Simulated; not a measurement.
```
CELL_PARAMETERS angstrom
      3.40104     0.00000     0.00000
      0.00000     3.40104     0.00000
      0.00000     0.00000    28.50270
ATOMIC_POSITIONS crystal
  B  0.00000 0.00000 0.04962
  As 0.50000 0.00000 0.09227
  B  0.50000 0.50000 0.13439
  As 0.00000 0.50000 0.17665
  B  0.00000 0.00000 0.21881
  As 0.50000 0.00000 0.26099
  B  0.50000 0.50000 0.30318
  As 0.00000 0.50000 0.34534
  B  0.00000 0.00000 0.38760
  As 0.50000 0.00000 0.42972
  B  0.50000 0.50000 0.47236
  As 0.00000 0.50000 0.51335
  Ga 0.00000 0.00000 0.57295
  N  0.50000 0.00000 0.61023
  Ga 0.50000 0.50000 0.64855
  N  0.00000 0.50000 0.68553
  Ga 0.00000 0.00000 0.72357
  N  0.50000 0.00000 0.76099
  Ga 0.50000 0.50000 0.79841
  N  0.00000 0.50000 0.83646
  Ga 0.00000 0.00000 0.87344
  N  0.50000 0.00000 0.91176
  Ga 0.50000 0.50000 0.94904
  As 0.00000 0.50000 0.00864
```

These are PBE (plane waves to 420 eV, PAW) values and carry that method's errors. Spin–orbit coupling is left out; PBE gaps are too small against experiment. Its k-point mesh 7×7×1, Fermi–Dirac width 0.01 eV.

Task: This cell holds two materials in layers. Name them, and give its gap.

Result: A (001) superlattice of 6 double layers of BAs and 6 of GaN (both in the zinc blende type), in-plane lattice that of BAs; the last plane of GaN is replaced by that of BAs, so both interfaces are alike; the cell holds B6As7Ga6N5 (GaN held in this type, which need not be the stable form).
| Item | Value |
|---|---|
| strain of bulk GaN held on this lattice, in plane and along the normal | +5.74 %, then -6.38 % |
| PBE gap of the superlattice over the mesh and listed points off it | none: the bands overlap by about 0.03 eV, a metal in PBE |
